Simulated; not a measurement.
## Al4C3 (R-3m, No. 166): lattice parameter c by level of theory

No measured value is used here.

```json
[
 {"level (code)": "LDA", "value (Å)": "24.772"},
 {"level (code)": "PBE", "value (Å)": "?"},
 {"level (code)": "rVV10", "value (Å)": "25.194"},
 {"level (code)": "r²SCAN+rVV10", "value (Å)": "24.924"},
 {"level (code)": "Hartree–Fock", "value (Å)": "25.043"}
]
```

Problem. Fill in the missing entries.

Solution. 
- PBE, value (Å): 25.124

Cutoffs and k meshes differ between the levels. The program's density-functional and Hartree–Fock values are scalar-relativistic unless marked +SOC, with PAW data made under PBE.
